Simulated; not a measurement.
A short convergence ladder for LaBPd₃ (Pm-3m, 5 atoms in the cell)

```
CELL_PARAMETERS angstrom
      4.39533     0.00000     0.00000
      0.00000     4.39533     0.00000
      0.00000     0.00000     4.39533
ATOMIC_POSITIONS crystal
  La 0.00000 0.00000 0.00000
  B  0.50000 0.50000 0.50000
  Pd 0.00000 0.50000 0.50000
  Pd 0.50000 0.00000 0.50000
  Pd 0.50000 0.50000 0.00000
```

Base method: LDA (PW92), default PAW files made with PBE (plane waves).

Base settings: basis.ecutwfc = 420 eV; kpoints.mp_grid.grid = 8 8 8; hamiltonian.xc = lda; hamiltonian.pseudopotentials = {kind: paw} (the program's default PAW files); scf.occupations.method = fermi_dirac; scf.occupations.width = 0.1 eV.

**Zone-centre phonons against the cutoff**

In this ladder: phonons.method = dfpt.

The mesh stays at the base's, so the ladder's end is converged at best in this setting alone.

Frequencies are those of the unrelaxed cell, without the LO-TO term of polar crystals. Negative values stand for imaginary frequencies: at 420 and 630 eV the cubic structure is unstable against a zone-centre optical mode in this cell, which is stretched at this level; the two coarser cutoffs miss that.

Only quantities that move along the ladder and can be compared are tabulated.

| basis.ecutwfc | highest zone-centre frequency (cm⁻¹) | lowest optical frequency (cm⁻¹) |
|---|---|---|
| 210 eV | 345.9 | 90.2 |
| 295 eV | 373.5 | 61.1 |
| 420 eV | 380.8 | -60.0 |
| 630 eV | 380.7 | -59.9 |

Coarsest basis.ecutwfc that holds the lowest optical frequency within 10 cm⁻¹ of the last step, with all finer ones: 420 eV; the step before is off by 120 cm⁻¹.

Coarsest basis.ecutwfc that holds the highest zone-centre frequency within 5 cm⁻¹ of the last step, with all finer ones: 420 eV; the step before is off by 7.2 cm⁻¹.

On the base run: the starting cell comes from a database of computed structures (which also holds hypothetical and non-ambient phases and stackings), without a prior relaxation at this level. Its lattice was rescaled by up to half a per cent. Spin polarisation is off. In the base run, with a pressure of about -8 GPa the cell is away from its equilibrium volume at this level.

Keys are those of the program.
